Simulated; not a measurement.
Functionals compared on H on monolayer 1H MoS2, one in a 3x3 cell, started at the site 'top S', in the program (plane waves, PAW). The structure was relaxed with PBE; the other rows are single points on it, each with its references at the same level. Cutoff 420 eV (500 eV for r2SCAN). The points keep PBE's geometry, so the relaxation of a polaron and the settling of charge on one site are left out. All four functionals used the mesh 2x2x1 for the slab with H.

Host crystal: monolayer 1H MoS2, with a band gap (PBE, scalar-relativistic without spin-orbit coupling).

Slab: 28 atoms; k 2x2x1, smearing 0.01 eV, dipole-corrected; 1 atoms held, the rest relaxed; held to the part of the start's symmetry that mesh and held atoms allow; spin-polarised, ending with about 1.0 μB a cell, a value that depends on the mesh; orders that need a larger cell were not tried, no spin-orbit, no U, no dispersion correction. The slab shows no gap over 0.04 eV on its mesh. It is one chosen start, not shown to be the lowest state of the adsorbate. These notes are the PBE run's. RPBE: The program's check for a lower electronic state was not made. r2SCAN: The program's check for a lower electronic state was not made. HSE06: The program's check for a lower electronic state was not made; unlike PBE, this run opens a gap of 0.12 eV, which may be an artefact of the coarse mesh, so its small difference from the other rows is uncertain. Adsorption energies are against ½ H2(g). A negative adsorption energy means that the adsorbate is more stable on the surface than in its reference.

```tsv
functional	adsorption energy (eV)
PBE	1.88
RPBE	2.00
r2SCAN	1.92
HSE06	1.99
```

The program is a first-principles code.
